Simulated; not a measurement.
Response to strain in AlN

The parent structure is AlN in the wurtzite structure (space group P6_3mc, No. 186).

```
CELL_PARAMETERS angstrom
      3.11381     0.00000     0.00000
     -1.55691     2.69664     0.00000
      0.00000     0.00000     4.98335
ATOMIC_POSITIONS crystal
  Al 0.33333 0.66667 0.00000
  Al 0.66667 0.33333 0.50000
  N  0.33333 0.66667 0.38200
  N  0.66667 0.33333 0.88200
```

Strains are applied to the cell and any free atomic positions relax.

Computed with PBEsol (PAW; 420 eV plane waves; spin-orbit coupling left out).

Notes on the quantities. energy relative to the base: free energy F; pressure: mean of the normal stresses, compression positive.

```
case                      band gap  energy relative to the base    pressure
------------------------  --------  ---------------------------  ----------
base                       4.09 eV                   0 meV/atom    0.01 GPa
isotropic strain +0.60 %   3.94 eV                +2.1 meV/atom   -3.48 GPa
isotropic strain +1.20 %   3.79 eV                +8.2 meV/atom   -6.70 GPa
isotropic strain +1.80 %   3.64 eV                 +18 meV/atom   -9.69 GPa
isotropic strain +2.40 %   3.50 eV                 +32 meV/atom  -12.44 GPa
isotropic strain +3.00 %   3.36 eV                 +49 meV/atom  -14.98 GPa
```

No phonon test of stability was made.
